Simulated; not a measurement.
Base system: TiAl (space group P4/mmm, No. 123; a = 2.824 Å, c = 4.075 Å; relaxed with 0.1 eV smearing). Axes: x, y, z lie along a, b, c of the conventional cell.

Calculations: PBE (PAW; 420 eV plane waves; no spin-orbit coupling).

For the base:

| Property | Result |
|---|---|
| Pressure | 0.0 GPa |
| Shortest interatomic distance | 2.824 Å |

The change: the cell is compressed by 1.50 % along x with no lateral relaxation, atoms relaxed at fixed cell.

**Question.** How does this affect the pressure, energy relative to the base and shortest interatomic distance?

**Answer.** The pressure (mean of the normal stresses, compression positive) goes from zero to 1.8 GPa; the energy rises by 2.3 meV/atom; the shortest interatomic distance falls by 0.042 Å (2.824 Å → 2.782 Å).

The cells carry an imposed strain or load. No phonon test of stability was made. The final runs are not spin-polarised.
